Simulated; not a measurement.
SiC (zinc blende, 3C), {110} plane, cut in the gap of 1.55 Å between CSi and CSi layers, slip along 1/2<110>. One fault in a tilted periodic cell of 10 layers (15.485 Å high, held); atoms relax along the normal alone, which with the held height raises the peaks somewhat. Slip vector 3.097 Å long. k-points: Γ-centred 6×8×2 mesh; occupations: Fermi-Dirac, 0.050 eV; spin polarisation not allowed. No spin-orbit coupling.

Problem. What shape of the fault-energy line (peak, inner minima, steepest slope) does the program with PBE give?

Solution. 
* **highest fault energy on the line**: 4920 mJ/m² at 0.50 of the slip
* **inner minima (faults that can rest on this line)**: none on the points computed
* **steepest rise (ideal shear stress of rigid slip, from neighbouring points)**: 50 GPa
* **pressure of the held cell at the peak**: -0.94 GPa
(fraction of slip, γ (mJ/m²)): (0.000, 0); (0.083, 242); (0.167, 951); (0.250, 2054); (0.333, 3345); (0.417, 4456); (0.500, 4924); (0.583, 4456); (0.667, 3345); (0.750, 2053); (0.833, 951); (0.917, 241)
